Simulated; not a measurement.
# Evanescent states of MoS2 (P6_3/mmc, 6 atoms a cell, 17.4 Å³ an atom, 3 GPa at this level) along the normal of (001)

Level of theory: r2SCAN (plane waves, PAW).

The layers are stacked with Mo directly above Mo (2Ha, as in NbS2), not as in natural 2H molybdenite, where Mo lies above S. No gap correction and no spin-orbit coupling; mid-gap is the computed energy nearest the middle.

Energies count from the valence-band top; κ is the least over a 12×12 mesh across the current.

```
E (eV)  κ (1/Å)  where
------  -------  -----
0.03      0.081      Γ
0.09      0.141      Γ
0.15      0.182      Γ
0.21      0.217      Γ
0.27      0.239  off Γ
0.33      0.232  off Γ
0.39      0.225  off Γ
0.45      0.217  off Γ
0.51      0.207  off Γ
0.57      0.197  off Γ
0.63      0.184  off Γ
0.69      0.170  off Γ
0.75      0.152  off Γ
0.81      0.131  off Γ
0.87      0.104  off Γ
0.93      0.061  off Γ
```

Task: How thick must the barrier be to attenuate the transmission by 10^8 when the electrodes' Fermi level lies at 0.69 eV, and what attenuation does that film give at 0.57 eV?

Result: d = 8 ln 10 / (2 × 0.170) = 54.2 Å. At 0.57 eV it gives 8 × 0.197/0.170 = 9.3 decades.
